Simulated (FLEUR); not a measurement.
# Several settings converged on a (001) slab of Zr (cut from a parent of space group no. 194; 2 atoms in the cell)

```
Zr
1.0
    3.24615     0.00000     0.00000
   -1.62308     2.81125     0.00000
    0.00000     0.00000    16.58780
Zr
2
Direct
  0.66667   0.33333   0.42200
  0.33333   0.66667   0.57800
```

Base method: PBE, all-electron FLAPW (FLEUR, film geometry), scalar-relativistic valence.

Base settings: Kmax = 3.8 1/bohr; GmaxXC = 11.4 1/bohr; xcFunctional = pbe; jspins = 1; l_soc = F; mode = hist; fermiSmearingEnergy = 0.00367493 Htr; mesh (inpgen div1-3) = 5 5 1; inpgen gamma flag = false; Gmax = 11.4 1/bohr.

Core times come from one kind of shared machine, to one figure; runs under 30 s give none.

**The k-point mesh**

Moved along: kpt_gamma.

Only quantities that move along the ladder and can be compared are tabulated.

```csv
kpt_div,free energy less the last step's (meV/atom),core time / last (rough)
2 2 1,-909.09,0.09
3 3 1,126.87,–
4 4 1,32.78,0.1
5 5 1,-45.93,0.09
6 6 1,1.91,0.06
9 9 1,-4.44,0.09
10 10 1,2.04,0.2
12 12 1,-1.22,0.1
14 14 1,0.79,0.4
16 16 1,-0.42,0.3
19 19 1,-0.13,0.5
30 30 1,0.00,1
```

Coarsest kpt_div that holds the free energy within 5 meV/atom of the last step, with all finer ones: 6 6 1, at about 0.06 of the last step's time; the step before is off by 46 meV/atom.

**The setting dVac**

Moved along: dTilda.

The mesh stays at the base's, so the ladder's end is converged at best in this setting alone.

Only quantities that move along the ladder and can be compared are tabulated.

```tsv
dVac	free energy less the last step's (meV/atom)	core time / last (rough)
11.19 bohr	5.15	0.5
11.69 bohr	2.49	0.4
12.19 bohr	1.46	0.4
13.69 bohr	0.26	0.5
14.69 bohr	0.04	0.5
16.69 bohr	0.00	1
```

Coarsest dVac that holds the free energy within 0.5 meV/atom of the last step, with all finer ones: 13.69 bohr; the step before is off by 1.5 meV/atom.

On the base run: the starting cell has typed, rounded lattice constants, without a prior relaxation at this level. The slab is cut from that crystal, and its faces are unrelaxed. Its lattice was rescaled by up to half a per cent. Values depend on the basis (sphere radii, cutoffs, local orbitals), which need not be converged.

Left out of this page: 2 runs of the series failed or unconverged.
